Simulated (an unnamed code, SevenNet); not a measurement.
# How the bulk modulus of antifluorite Rb₂S moves with the method

No measured value is used here.

| level (code) | value (GPa) | cell (Å³/atom) |
|---|---|---|
| SevenNet-0 | 15.3 | 40.13 |
| LDA (unnamed code) | [?] | 35.52 |
| PBE (unnamed code) | 15.7 | 40.04 |
| PBEsol (unnamed code) | 17.6 | 37.66 |
| r²SCAN (unnamed code) | 17.6 | 39.10 |

Some entries are withheld; supply them.


- LDA (unnamed code), value (GPa): 20.7

LDA, PBE, PBEsol, r²SCAN: the bulk modulus is −V dP/dV from two relaxed cells at ±2 % in volume. Each level is taken at its own relaxed cell. Cutoffs differ between the levels. The unnamed code's density-functional and Hartree–Fock values are scalar-relativistic unless marked +SOC, with PAW data made under PBE.

Machine-learned potentials (SevenNet-0) are trained on DFT data: a solid inside that data is no test of them.
